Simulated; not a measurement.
The reference is SnSe2 in the CdI2 type structure (space group P-3m1, No. 164; a = 3.7936 Å, c = 5.7438 Å; layered, stacked along the Cartesian z axis). Axes: x lies along a and z along c of the hexagonal cell.

Structures relaxed with PBEsol-D3(BJ) (PAW, no SOC).

Base:

Simulated powder pattern, Cu Kα1, λ = 1.54056 Å (kinematic, ideal powder, no thermal factors, no anomalous dispersion; the 8 strongest lines at most, above 2 %, up to 2θ = 90°):

```
2θ (°)  I/Imax (%)    hkl
------  ----------  -----
15.41           22  (001)
31.34          100  (011)
41.74           50  (102)
47.92           32  (110)
58.38           16  (201)
65.39           13  (022)
78.79           14  (121)
85.03           13  (212)
```

After one change:

Simulated powder pattern, Cu Kα1, λ = 1.54056 Å (kinematic, ideal powder, no thermal factors, no anomalous dispersion; the 8 strongest lines at most, above 2 %, up to 2θ = 90°):

```tsv
2θ (°)	I/Imax (%)
15.34	23
31.30	100
41.62	50
47.92	32
58.36	16
65.30	13
78.77	14
84.95	13
```

### Question
Name the change that was made.
(A) uniaxial strain ε_zz = +0.50 %
(B) uniaxial strain ε_zz = +3.00 %
(C) uniaxial strain ε_zz = −0.50 %
(D) uniaxial strain ε_zz = +1.50 %

### Answer
A, uniaxial strain ε_zz = +0.50 %. Its volume per atom is 23.98 Å³ against 23.86 Å³, and its space group is P-3m1 (No. 164).

Stability against distortions was not tested. All final runs are without spin polarisation.
